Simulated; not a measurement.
What biaxial strain −0.83 %, plane normal [111], relaxed out of plane does to Pd

The parent structure is Pd in the fcc (Cu type) structure (space group Fm-3m, No. 225; a = 3.9455 Å; relaxed with 0.1 eV smearing). Axes: x, y, z lie along the cube axes.

The change: biaxial strain −0.83 %, plane normal [111], relaxed out of plane (Cartesian); in-plane vectors clamped, the third vector and the atoms free.

Computed with PBE, no spin-orbit coupling. Settings: 29×29×29 k-points, 0.1 eV Fermi–Dirac smearing.

Volume per atom: 15.21 Å³ (base 15.35 Å³)
Space group: R-3m (No. 166) (base Fm-3m (No. 225))
Shortest interatomic distance: 2.767 Å (base 2.790 Å)
Energy relative to the base (free energy F): +1.9 meV/atom
Pressure (mean of the normal stresses, compression positive): 1.6 GPa (base 0.0 GPa)
Band gap: zero (base zero)
Out-of-plane strain: +0.75 %
Ratio −ε⊥/ε∥: 0.91
Mean in-plane stress (compression positive): +2.4 GPa

Cost of the whole job for the changed cell (relaxation, final SCF and bands): very roughly 110 core-seconds.

Whether these cells are dynamically stable was not tested. The final runs are not spin-polarised.
